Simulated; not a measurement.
The reference is CdSe in the zinc blende structure (space group F-43m, No. 216).

```
CELL_PARAMETERS angstrom
      0.00000     3.09821     3.09821
      3.09821     0.00000     3.09821
      3.09821     3.09821     0.00000
ATOMIC_POSITIONS crystal
  Cd 0.00000 0.00000 0.00000
  Se 0.25000 0.25000 0.25000
```

Cartesian axes are those of the cell as printed.

Level of theory: PBE (PAW; 420 eV plane waves; no SOC).

For the base:

| Quantity | Result |
|---|---|
| Valence-band top at Γ | 0.00, 0.00, 0.00 eV |

It is then changed as follows: biaxial strain −0.83 %, plane normal [111], relaxed out of plane (Cartesian); in-plane vectors clamped, the third vector and the atoms free.

Question: Predict the new valence-band top at Γ.

Answer: The valence-band top at Γ (three highest levels, from the VBM) becomes 0.00, 0.00, -0.07 eV (base: 0.00, 0.00, 0.00 eV).

Question: Predict the new energy relative to the base.

Answer: The energy increases by 1.0 meV/atom.

Question: What does the calculation give for the out-of-plane strain after the change?

Answer: The out-of-plane strain is +0.68 %.

The levels and masses belong to the bands next to the band gap. Stability against distortions was not tested.
